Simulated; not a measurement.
Starting geometry of a relaxation of a model of amorphous Si₂₄O₄₈Ru, as a machine-learned potential (CHGNet) left it. It is a model cell: composition and starting density were chosen by hand, and all elements were melted together.

```
RuO48Si24
1.0
   10.32040     0.00000     0.00000
    0.00000    10.32040     0.00000
    0.00000     0.00000    10.32040
Si O Ru
24 48 1
Direct
  0.02444   0.92464   0.16229
  0.40088   0.98646   0.55146
  0.04825   0.58808   0.67290
  0.49779   0.25197   0.63838
  0.45337   0.63513   0.05233
  0.80654   0.56879   0.48108
  0.67835   0.88138   0.77912
  0.50836   0.10959   0.28803
  0.95028   0.94375   0.87460
  0.11541   0.42275   0.81469
  0.89917   0.22328   0.79652
  0.56413   0.71773   0.58903
  0.41004   0.88923   0.89887
  0.27079   0.06647   0.09970
  0.77847   0.98428   0.29668
  0.24444   0.52353   0.24147
  0.72562   0.51846   0.09055
  0.18761   0.85376   0.69717
  0.41286   0.49233   0.47311
  0.64138   0.38807   0.34027
  0.75667   0.10547   0.58019
  0.28962   0.32788   0.03616
  0.96191   0.63534   0.22047
  0.53035   0.40645   0.90953
  0.55096   0.94661   0.85269
  0.88486   0.17215   0.64447
  0.75061   0.83070   0.29332
  0.04459   0.28318   0.81431
  0.52599   0.33652   0.76981
  0.12415   0.72167   0.63871
  0.67997   0.44133   0.95774
  0.16800   0.98763   0.19005
  0.33850   0.62282   0.15732
  0.01330   0.78373   0.22961
  0.22804   0.42119   0.92419
  0.63946   0.21057   0.58309
  0.71866   0.41200   0.20519
  0.31385   0.81992   0.79305
  0.20536   0.19510   0.03737
  0.41570   0.34939   0.54350
  0.86113   0.59980   0.09866
  0.74280   0.42281   0.45897
  0.27774   0.52723   0.39667
  0.78790   0.06302   0.43203
  0.25125   0.93912   0.57849
  0.63442   0.02828   0.22522
  0.52082   0.48929   0.35599
  0.02282   0.55554   0.83062
  0.45666   0.54955   0.92028
  0.27830   0.38151   0.18390
  0.90800   0.02104   0.21251
  0.57484   0.24560   0.32816
  0.71476   0.97483   0.65790
  0.01436   0.89575   0.00854
  0.90498   0.09341   0.88862
  0.39966   0.11280   0.17690
  0.43275   0.04316   0.40808
  0.31874   0.99036   0.97169
  0.49574   0.85841   0.55733
  0.44622   0.31248   0.00589
  0.15287   0.46398   0.66207
  0.06598   0.92860   0.76615
  0.88910   0.60025   0.35293
  0.45742   0.78888   0.01544
  0.62567   0.73781   0.73485
  0.45219   0.60554   0.57780
  0.68966   0.67384   0.50264
  0.42240   0.11077   0.65262
  0.09329   0.54902   0.20922
  0.90997   0.57328   0.59988
  0.60217   0.62477   0.11802
  0.81512   0.85912   0.85618
  0.61807   0.82757   0.15510
```

All values below come from PBE, scalar-relativistic without spin-orbit coupling (plane waves to 420 eV, PAW). Sampling: the zone centre alone; Fermi-Dirac width 0.01 eV; collinear spin, started from moments on atoms; no Hubbard U, moments started parallel, and no other order was tried (at the end a net moment of 2.0 μB). The cell may change its volume and shape.

Cut-offs for bonds: Si-Si 2.60 Å, Si-O 1.90 Å, Si-Ru 2.83 Å, O-O 1.58 Å, O-Ru 2.33 Å, Ru-Ru 3.21 Å. Two cations that share two anions don't count as bonded, nor two that share one unless they lie closer than Si-Si 2.38 Å, Si-Ru 2.75 Å, Ru-Ru 3.12 Å.

### Question
What does the relaxation do?

### Answer
The energy falls by 20 meV/atom in 20 steps, and the largest force component goes from 0.71 to 0.026 eV/Å. The calculation finished and met its thresholds. The volume changes by +2.1 %, to 1122.3 Å³ (the energy change holds a step of up to some meV/atom where a fresh plane-wave basis is taken at the new cell). Stress components of up to 0.0 GPa stay. Mean coordination at one set of cut-offs (metal atoms count anions alone where O, N, F or Cl are present): Si 3.96 to 3.96, O 2.06 to 2.06, Ru 4.00 to 4.00.

### Question
How do the atoms move (Å, apart from the cell's own change and a common shift)?

### Answer

```csv
atom,dx,dy,dz
O28,-0.98,0.69,0.39
O55,0.59,0.09,-0.12
Si10,-0.38,0.20,0.21
O61,-0.27,-0.23,0.25
O35,-0.39,-0.14,0.13
O60,-0.24,-0.15,-0.33
O48,0.07,0.39,0.00
O30,0.30,-0.23,-0.05
O72,0.05,0.26,-0.16
O49,-0.15,-0.11,0.24
O41,0.06,-0.30,0.05
O62,0.13,-0.26,0.00
O65,-0.04,0.23,-0.16
Si11,-0.19,-0.14,0.14
O34,0.03,-0.07,-0.25
O53,-0.10,0.23,0.03
O42,0.15,0.05,-0.18
Si18,0.18,-0.14,-0.04
O29,-0.13,0.16,-0.10
Si7,0.00,0.22,-0.07
O27,-0.12,-0.05,0.18
O59,0.06,0.03,-0.20
Si22,-0.18,-0.07,-0.08
O31,-0.11,-0.17,0.03
O38,0.19,0.03,-0.06
O50,0.11,0.06,-0.15
O51,0.01,-0.14,0.14
Si9,0.19,0.03,-0.04
O37,-0.09,-0.15,-0.09
Si17,-0.06,-0.18,0.03
O63,0.09,0.16,0.00
O36,0.08,0.17,0.00
O25,0.08,0.12,0.11
O39,-0.10,-0.12,0.09
O68,0.01,0.08,-0.16
O52,0.10,-0.08,0.11
Si24,-0.16,-0.04,-0.03
Si5,0.05,0.08,0.14
O64,0.10,-0.06,-0.12
Si12,0.03,0.09,-0.12
O33,0.02,0.09,0.12
Si6,0.11,0.07,-0.07
O26,0.07,0.08,0.10
O58,0.05,-0.09,0.10
Si15,-0.02,-0.08,0.11
O45,0.06,-0.12,0.02
Si4,-0.01,0.10,-0.10
Si13,0.11,-0.02,0.07
O71,0.08,-0.10,0.04
Ru73,-0.05,-0.07,0.10
O66,0.01,0.05,-0.11
O56,0.00,0.09,0.08
O70,0.09,0.05,-0.06
Si21,0.02,0.11,0.02
O43,0.01,-0.10,-0.06
Si2,0.04,-0.01,-0.10
O46,0.01,-0.08,0.08
O47,0.03,-0.10,-0.02
Si20,0.05,-0.06,-0.07
O44,0.04,0.00,0.09
O69,0.03,-0.07,0.06
Si3,0.07,-0.03,0.04
O54,-0.02,0.08,-0.03
Si1,-0.02,-0.07,-0.05
O40,0.01,0.03,-0.07
Si16,0.08,0.00,-0.02
Si8,0.01,-0.07,0.05
O67,0.08,0.00,0.00
O57,-0.04,-0.05,-0.04
Si19,0.03,-0.04,-0.06
Si23,0.04,-0.06,-0.02
Si14,0.01,-0.01,0.04
O32,0.02,-0.02,-0.01
```
